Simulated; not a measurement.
Cell and atoms of liquid or glassy (it is in mid-quench) Al28O42W: The frame is taken from the quench, at a set temperature of 2175 K (mean kinetic temperature of the ramp that ends there 2344 K), run with the CHGNet potential and a short-range wall. O atoms were pushed apart under 1.9 Å during the dynamics, to hinder bonds among them. The volume is set by the preparation, not predicted. It is a model cell: composition and starting density were chosen by hand, and all elements were melted together. Formal charges leave 6 electrons over. Levels lie close to the Fermi energy in this frame, and no moments were tried. The stretch lasted under a few ps.

```
Al28WO42
1.0
    9.20718     0.00000     0.00000
    0.00000     9.20718     0.00000
    0.00000     0.00000     9.20718
Al O W
28 42 1
Cartesian
  6.01638   7.28888   6.43201
  4.10924   4.40370   6.39952
  4.17775   0.59892   3.04764
  9.08236   8.95651   1.76336
  8.86036   4.07833   4.36237
  5.57527   2.22262   9.13272
  0.40501   5.45674   1.83993
  7.87701   6.94308   3.49577
  7.54884   1.91182   2.96516
  2.31480   7.50526   1.42672
  6.51800   0.36671   5.02706
  5.62584   3.11634   4.82849
  0.60752   2.03377   5.98243
  2.87776   3.42963   1.62783
  1.31818   2.04600   2.77465
  8.17237   0.40544   7.90480
  7.06476   0.69030   1.11823
  3.01605   6.70402   7.23458
  2.36077   1.41051   8.88346
  6.83829   4.32890   7.86246
  3.74032   0.60970   6.01517
  6.11977   7.17165   1.81047
  7.90998   6.96425   8.44249
  0.26135   6.90325   5.99694
  4.45716   8.44630   8.75907
  3.82638   5.92408   4.05047
  0.89189   4.41403   7.42076
  1.61654   8.70484   4.26222
  7.58988   8.09869   2.22878
  4.56595   8.10790   7.10416
  2.59604   7.26482   3.18574
  7.04728   3.52837   3.81545
  5.84254   7.32102   0.05105
  8.60747   3.79520   8.27657
  5.99508   0.95595   3.17352
  6.63203   5.89748   7.39923
  1.97043   6.96227   5.64974
  9.17519   2.11694   3.84415
  1.58026   2.78201   0.80594
  2.71662   7.48970   8.80673
  5.39823   4.07239   8.81260
  6.60551   2.53606   1.32013
  3.45921   2.43599   7.24203
  9.11538   8.04125   4.44924
  0.58760   7.16337   1.77955
  8.59590   1.20910   1.31544
  8.05261   7.84568   6.83433
  4.41957   8.48818   1.53973
  1.86304   0.83862   5.28463
  6.22541   7.84281   4.63724
  2.93974   4.96776   7.60355
  3.12234   1.90521   2.59058
  5.85377   3.83020   6.50340
  0.80961   1.37123   7.91447
  3.62252   8.82211   4.45510
  1.21044   0.35333   2.50906
  1.12506   4.49460   3.10359
  0.23952   6.20088   7.77789
  8.49457   5.73908   4.82569
  3.98592   4.06552   4.54536
  7.80801   5.30466   1.72957
  3.68940   4.86067   1.72713
  4.58903   6.15214   5.70758
  0.62539   3.78115   5.78692
  8.08110   1.32479   6.06968
  8.21851   8.34761   0.31988
  5.58189   6.09460   3.12877
  6.50962   0.64494   8.44678
  4.09750   1.07436   9.06092
  5.44015   1.38461   5.74152
  5.75513   4.50239   1.61115
```

Level of theory: PBE, scalar-relativistic without spin-orbit coupling (plane waves to 420 eV, PAW). Sampling: the zone centre alone; Fermi-Dirac width 0.1 eV; no spin polarisation. One k-point is coarse where levels lie close to the Fermi energy, as here: forces can move by some tenths of an eV/Å on a denser mesh.

Q: What static pressure (without the ions' kinetic part) does the frame have on this sampling and cutoff?

A: 2.29 GPa

Q: Which atoms bear the largest forces, and how large is the r.m.s. force component?

A: Al4 (8.01 eV/Å along [0.27, -0.96, -0.03]), Al17 (7.44 eV/Å along [-0.70, -0.48, -0.52]), O66 (6.43 eV/Å along [0.23, 0.25, -0.94]), O46 (6.16 eV/Å along [0.00, 0.98, 0.20]), Al8 (5.46 eV/Å along [0.21, -0.06, 0.98]), Al25 (5.35 eV/Å along [0.17, 0.06, 0.98]), O29 (5.01 eV/Å along [-0.70, 0.05, 0.71]), Al22 (4.57 eV/Å along [-0.79, 0.17, -0.59]). The r.m.s. component is 1.88 eV/Å.
